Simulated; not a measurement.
Input and output of a self-consistent single point for ZrH (P4_2/mmc, 4 atoms in the cell) (unnamed code).

Method: PBEsol with spin-orbit coupling, PAW files made with PBE (plane waves; the unnamed code).

```
CELL_PARAMETERS angstrom
      3.26696     0.00000     0.00000
      0.00000     3.26696     0.00000
      0.00000     0.00000     5.04998
ATOMIC_POSITIONS crystal
  Zr 0.00000 0.50000 0.50000
  Zr 0.50000 0.00000 0.00000
  H  0.50000 0.50000 0.25000
  H  0.50000 0.50000 0.75000
```

Reference input (self-consistent single point, DFT, PBEsol, plane waves, PAW files made with PBE): basis.ecutwfc = 30.9 Ry; kpoints.mp_grid.grid = 7 7 5; hamiltonian.xc = pbesol; hamiltonian.pseudopotentials = {kind: paw} (the program's default PAW files); scf.occupations.method = fermi_dirac; scf.occupations.width = 0.0037 Ry. This run's input differs from it in these lines:

Unnamed-code input:
```diff
@@ -17,3 +17,6 @@
   xc: pbesol
-  pseudopotentials: { paw: { folder: ./paw }, kind: paw }
+  pseudopotentials: { paw: { folder: ./paw }, kind: paw_fr }
+magnetization:
+  noncollinear: true
+  spin_orbit: true
 scf:
```

Log, with long lists cut:

```
SCF iter   1: F=—  HF=-8292.946717 eV  |F-HF|=—  |Δ(HF+E_count)|=         —  Δρ=5.87e-2  dr2=2.03e0  dr2_m=0.00e0 (ungated)  ethr=3.10e-3  |M|=0.00e0 ∫|m|=0.00e0 μB  |m|>n=0.0e0 m-floor=0.0e0 τ_xc=0.0e0  β_m=0.30  ⟨swp⟩=5.9  Hψ=2341  notcnv=0  defer=2
all-band conjugate gradients solve this SCF's bands
preconditioner: auto → Kerker (q_TF=auto, 2.416 Å⁻¹)
spin=Noncollinear: Kerker preconditioning applied to the charge; magnetization (m_x, m_y, m_z) channels mix plain (no charge-response kernel on spin).
   [... lines left out ...]
SCF iter   6: F=—  HF=-8292.141339 eV  |F-HF|=—  |Δ(HF+E_count)|=   2.31e-6  Δρ=1.89e-5  dr2=1.60e-7  dr2_m=0.00e0 (ungated)  ethr=2.17e-8  |M|=0.00e0 ∫|m|=0.00e0 μB  |m|>n=0.0e0 m-floor=0.0e0 τ_xc=0.0e0  β_m=0.98  ⟨swp⟩=1.7  Hψ=590  notcnv=0  defer=28
SCF iter   7: F=-8292.141339 eV  HF=-8292.141339 eV  |F-HF|=2.83e-9  |Δ(HF+E_count)|=   7.85e-9  Δρ=3.80e-6  dr2=8.12e-9  dr2_m=0.00e0 (ungated)  ethr=3.85e-10  |M|=0.00e0 ∫|m|=0.00e0 μB  |m|>n=0.0e0 m-floor=0.0e0 τ_xc=0.0e0  ⟨swp⟩=6.8  Hψ=1946  notcnv=0
SCF 1 converged in 7 iterations: F = -8292.141339 eV  dr2 = 8.12e-9
Magnetization: |M| = 0.0000 μB,  M = (+0.0000, +0.0000, +0.0000) μB
Absolute magnetization: 0.0000 μB (∫|m|)
  site 0: m = (+0.0000, +0.0000, +0.0000) μB, |m| = 0.0000 μB  (R = 0.85 Å)
  site 1: m = (+0.0000, +0.0000, +0.0000) μB, |m| = 0.0000 μB  (R = 0.85 Å)
  site 2: m = (+0.0000, +0.0000, +0.0000) μB, |m| = 0.0000 μB  (R = 0.85 Å)
  site 3: m = (+0.0000, +0.0000, +0.0000) μB, |m| = 0.0000 μB  (R = 0.85 Å)
Free energy (F): -8292.141339 eV
Internal energy: -8292.125061 eV  (E = F + TS)
E sigma→0 (E₀):  -8292.133200 eV
Entropy (-TS):   -0.016279 eV (-4.070 meV/atom)
Fermi energy:    12.156645 eV
--- Forces (eV/Å), atoms counted from 1 ---
  atom   1  Zr     0.00000000     0.00000000     0.00000000
   [... zero for the other atoms too ...]
--- Stress (GPa, compression-positive) ---
       -6.172281       0.000000       0.000000
        0.000000      -6.172281       0.000000
        0.000000       0.000000      -6.507229
  P = ⅓ Tr σ = -6.2839 GPa (-62.839 kbar)
  The stress holds the Pulay correction. Without it, at fixed plane waves, as pw.x and ABINIT print it: P = -6.3450 GPa
```

The run converged in 7 iterations. Against the reference run the pressure stays at -6.28 GPa.

The starting cell comes from a database of computed structures (which also holds hypothetical and non-ambient phases and stackings), without a prior relaxation at this level. Its lattice was rescaled by a random factor within 2.5 % of one. With a pressure of about -6 GPa the cell is away from its equilibrium volume at this level. The unnamed code's pressure includes its estimate of the finite-basis (Pulay) stress.
